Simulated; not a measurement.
## A computed series for ScAl3: response to strain

The reference is ScAl₃ in the Cu3Au type structure (space group Pm-3m, No. 221; relaxed with 0.1 eV smearing).

```yaml
crystal:
  lattice:
    - [4.10667, 0.00000, 0.00000]
    - [0.00000, 4.10667, 0.00000]
    - [0.00000, 0.00000, 4.10667]
  atoms:
    - { symbol: Al, position: [0.00000, 0.50000, 0.50000] }
    - { symbol: Al, position: [0.50000, 0.50000, 0.00000] }
    - { symbol: Al, position: [0.50000, 0.00000, 0.50000] }
    - { symbol: Sc, position: [0.00000, 0.00000, 0.00000] }
```

Cartesian axes are those of the cell as printed.

Strains are applied to the cell and any free atomic positions relax; under biaxial strain the out-of-plane vector relaxes too; under stress the whole cell relaxes.

Computed with PBE (plane waves to 420 eV, PAW, scalar-relativistic without spin-orbit coupling).

Notes on the quantities. energy relative to the base: free energy F; pressure: mean of the normal stresses, compression positive.

| variant | volume per atom | space group | energy relative to the base | pressure |
|---|---|---|---|---|
| base | 17.31 Å³ | Pm-3m (No. 221) | 0 meV/atom | 0.0 GPa |
| biaxial strain +0.93 %, plane normal [001], relaxed out of plane | 17.56 Å³ | P4/mmm (No. 123) | +1.8 meV/atom | -1.2 GPa |
| biaxial strain −2.33 %, plane normal [110], relaxed out of plane | 16.71 Å³ | Cmmm (No. 65) | +12 meV/atom | 3.4 GPa |
| uniaxial strain ε_xx = +1.66 % | 17.60 Å³ | P4/mmm (No. 123) | +2.6 meV/atom | -1.4 GPa |
| uniaxial stress, 3 GPa tension along x | 17.53 Å³ | P4/mmm (No. 123) | +3.1 meV/atom | – |

Beyond what the load breaks, stability against distortions was not tested. The final runs are not spin-polarised.

The program is a quantum-chemistry and plane-wave code.
